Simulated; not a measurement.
The complex Ru vacancy + Mo on the Ru site in hcp Ru (the Ru site; Ru 2.66 Å away) and its isolated parts, neutral cells.

The numbers are results of PBE, PAW (plane waves to 420 eV), not measurements. Cell and caveats: 48-site cell; 4×4×4 shifted k-points; not converged in cell size; the relaxation kept the symmetry of the starting site; flagged in the runs: for all three defects a host that isn't quite at rest in this cell, so its energy adds uncertainty to each formation energy and to the binding energy.

```tsv
defect	charge	E_f, elements as references (eV)
Ru vacancy	0	2.78
Mo on the Ru site	0	-0.22
Ru vacancy + Mo on the Ru site [started at the Ru site; Ru 2.66 Å away]	0	2.48
```

Binding energy, the parts less the complex: 2.78 + -0.22 − (2.48) = 0.08 eV, within the error of this cell, so no clear binding.
